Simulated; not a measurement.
**Bi2Te3: stacking variants**

Base system: Bi2Te3 in the Bi2Te3 type structure (space group R-3m, No. 166; a = 4.315 Å, c = 29.619 Å (hexagonal axes)).

Each stacking is fully relaxed; a/√3 is a third of the long diagonal of a hexagonal layer's cell. In the base, too, each layer is shifted by a/√3 from the last, but the other way, so that outer Te atoms sit over hollows of the next layer. The shifted variant is a hypothetical stacking with outer Te atoms directly on top of each other.

Levels (PAW): PBEsol-D3(BJ) (420 eV, no SOC); r2SCAN (500 eV, without spin-orbit coupling); HSE06 (420 eV, no SOC).

Band gaps by level, all at the geometries relaxed with PBEsol-D3(BJ):

```csv
case,PBEsol-D3(BJ),r2SCAN,HSE06
base,0.18 eV,0.44 eV,0.55 eV
"one layer a cell, next layer not shifted, start P-3m1",0.32 eV,0.51 eV,0.68 eV
"one layer a cell, next layer shifted by a/√3 one way, start R-3m",0.59 eV,0.96 eV,1.01 eV
```

Single points use the geometry relaxed with PBEsol-D3(BJ). HSE06 gaps are upper bounds (no full band path). Spin-orbit coupling, left out here, is strong in Bi2Te3 and inverts its band edges at Γ, so these gaps should not be compared with measured ones. Stability against distortions was not tested. Real Bi2Te3 is a narrow-gap semiconductor.
